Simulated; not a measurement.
Rock-salt InAs (model structure): lattice parameter a by level of theory

No measured value is used here.

| level (code) | value (Å) |
|---|---|
| LDA | 5.601 |
| PBE | 5.751 |
| PBE-D3(BJ) | 5.671 |
| rVV10 | 5.817 |
| r²SCAN | 5.683 |

The program's density-functional and Hartree–Fock values are scalar-relativistic unless marked +SOC, with PAW data made under PBE.

A model structure was made by putting elements into a prototype or built by hand; it is no filed structure, need not be a known phase, and can be a saddle point held by its symmetry.

The program is a code for electronic structure.
